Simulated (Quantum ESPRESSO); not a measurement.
**Convergence test for a (001) slab of CsPbBr3 (cut from a parent of space group no. 221; 10 atoms in the cell)**

```yaml
crystal:
  lattice:
    - [5.88914, 0.00000, 0.00000]
    - [0.00000, 5.88914, 0.00000]
    - [0.00000, 0.00000, 24.92290]
  atoms:
    - { symbol: Cs, position: [0.00000, 0.00000, 0.44033] }
    - { symbol: Cs, position: [0.00000, 0.00000, 0.67901] }
    - { symbol: Pb, position: [0.50000, 0.50000, 0.32099] }
    - { symbol: Pb, position: [0.50000, 0.50000, 0.55967] }
    - { symbol: Br, position: [0.50000, 0.50000, 0.44033] }
    - { symbol: Br, position: [0.00000, 0.50000, 0.32099] }
    - { symbol: Br, position: [0.50000, 0.00000, 0.32099] }
    - { symbol: Br, position: [0.50000, 0.50000, 0.67901] }
    - { symbol: Br, position: [0.00000, 0.50000, 0.55967] }
    - { symbol: Br, position: [0.50000, 0.00000, 0.55967] }
```

Method: PBE, PseudoDojo standard norm-conserving (PBE) pseudopotentials (plane waves; Quantum ESPRESSO).

The starting cell comes from a database of computed structures (which also holds hypothetical and non-ambient phases and stackings), without a prior relaxation at this level. The slab is cut from that crystal, and its faces are unrelaxed. Its lattice was rescaled in the plane by a random factor within 2.5 % of one. Spin-orbit coupling is off. Spin polarisation is off, though cut faces can carry moments; a gap of a slab can lie between surface states. The two faces of this cut differ, and no dipole correction was used.

Held fixed: ecutwfc = 65 Ry; occupations = smearing; smearing = methfessel-paxton; degauss = 0.0099958 Ry; mixing_mode = local-TF; potentials = {Cs: Cs.upf, Pb: Pb.upf, Br: Br.upf}; K_POINTS = automatic 3 3 1 0 0 0; conv_thr = 1e-11 Ry; mixing_beta = 0.3.

ΔF is the free energy per atom less that of the last row (16.0).

The series runs over vacuum between outermost atoms (Å) = 3.0; 4.0; 5.0; 16.0. At 3.0 the spacing is about that between neighbouring layers inside the crystal, so this row is in effect the bulk crystal and not a slab.

Q: From which setting on does the energy stay within 10 meV/atom of the last one?

A: From vacuum between outermost atoms (Å) = 5.0 on; the one before it is off by 14 meV/atom. Only the last setting checks this, so the series should go further.

Q: From which setting on does the gap on the mesh stay within 0.01 eV of the last one?

A: Only the last setting itself: the one before it still differs by 0.38 eV, so the series does not show convergence to this tolerance.

```csv
vacuum between outermost atoms (Å),ΔF (meV/atom),largest force (eV/Å),gap on the mesh (eV),plane waves,iterations
3.0,-17.9,0.049,2.612,24720,21
4.0,-14.2,0.705,2.584,26764,27
5.0,-8.2,0.712,2.735,28891,27
16.0,0.00,0.493,3.112,51634,35
```

Gaps are taken between levels on the mesh. The 3 × 3 mesh misses the corner of the surface zone, where the band edges of cubic CsPbBr3 fall, so these gaps are well above the true PBE gaps.
